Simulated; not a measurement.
A 97-atom cell of H interstitial started on O in polar orthorhombic ZrO2, charge +1, off equilibrium (a step of a relaxation). Calculation: PBE, PAW (plane waves to 420 eV). 2×2×2 shifted k-points, no spin polarisation. The relaxation began from host sites, with small random moves. Other starts of this defect can end lower.

```
97
Lattice="10.648 0.000 0.000 0.000 10.196 0.000 0.000 0.000 10.256" Properties=species:S:1:pos:R:3 pbc="T T T"
Zr     0.129     1.296     1.412
Zr     2.513     1.365     3.907
Zr     2.907     3.788     1.426
Zr     5.162     3.737     3.888
O      0.715     0.338     3.156
O      1.201     2.806    -0.012
O      1.471     2.732     2.580
O      1.938     0.364     0.598
O      3.396     4.791     3.189
O      3.798     2.356     0.025
O      4.135     2.359     2.623
O      4.593     4.757     0.607
Zr     0.149     1.352     6.455
Zr     2.547     1.272     8.941
Zr     2.844     3.775     6.447
Zr     5.182     3.741     8.988
O      0.699     0.344     8.265
O      1.200     2.722     5.179
O      1.439     2.737     7.816
O      1.942     0.336     5.715
O      3.385     4.711     8.309
O      3.868     2.377     5.180
O      4.116     2.379     7.721
O      4.596     4.769     5.716
Zr     0.169     6.482     1.344
Zr     2.503     6.468     3.907
Zr     2.828     8.879     1.330
Zr     5.160     8.841     3.891
O      0.732     5.428     3.134
O      1.212     7.820     0.064
O      1.457     7.822     2.607
O      1.938     5.384     0.543
O      3.376     9.869     3.161
O      3.852     7.469     0.059
O      4.117     7.473     2.618
O      4.611     9.862     0.583
Zr     0.165     6.457     6.475
Zr     2.504     6.476     9.039
Zr     2.822     8.835     6.444
Zr     5.178     8.841     9.023
O      0.739     5.434     8.284
O      1.200     7.823     5.184
O      1.455     7.843     7.755
O      1.946     5.437     5.713
O      3.399     9.828     8.261
O      3.872     7.471     5.189
O      4.123     7.470     7.751
O      4.601     9.864     5.712
Zr     5.495     1.352     1.325
Zr     7.812     1.353     3.896
Zr     8.148     3.752     1.325
Zr    10.482     3.759     3.909
O      6.049     0.328     3.146
O      6.524     2.727     0.058
O      6.787     2.717     2.619
O      7.272     0.334     0.582
O      8.709     4.756     3.150
O      9.213     2.395     0.057
O      9.459     2.366     2.624
O      9.922     4.765     0.581
Zr     5.483     1.353     6.444
Zr     7.809     1.344     9.020
Zr     8.148     3.739     6.445
Zr    10.354     3.781     8.973
O      6.037     0.338     8.280
O      6.523     2.728     5.182
O      6.769     2.731     7.745
O      7.267     0.329     5.715
O      8.670     4.783     8.259
O      9.191     2.370     5.174
O      9.408     2.363     7.735
O      9.924     4.777     5.715
Zr     5.491     6.455     1.339
Zr     7.818     6.446     3.897
Zr     8.139     8.832     1.337
Zr    10.473     8.831     3.908
O      6.043     5.430     3.155
O      6.524     7.824     0.059
O      6.784     7.818     2.620
O      7.250     5.431     0.583
O      8.714     9.870     3.139
O      9.194     7.481     0.056
O      9.445     7.476     2.619
O      9.933     9.864     0.583
Zr     5.492     6.467     6.451
Zr     7.814     6.464     9.029
Zr     8.141     8.843     6.456
Zr    10.477     8.830     9.013
O      6.044     5.433     8.280
O      6.522     7.826     5.176
O      6.783     7.829     7.743
O      7.259     5.434     5.716
O      8.704     9.868     8.281
O      9.182     7.473     5.182
O      9.439     7.464     7.753
O      9.926     9.864     5.707
H      1.827     3.370    -0.563
```

Problem. Which atoms (counted from 1) feel the largest forces, and how much energy is released by the end of this relaxation?

Solution. 
```csv
atom,Fx,Fy,Fz,size (eV/Å)
O6,0.84,0.69,-0.10,1.09
O19,0.25,0.08,-0.84,0.88
Zr15,-0.35,-0.40,0.54,0.76
Zr14,-0.38,0.28,0.56,0.74
H97,-0.52,-0.36,0.24,0.68
Zr25,0.09,-0.57,-0.29,0.65
```
Relaxation lowers the energy by 0.44 eV.
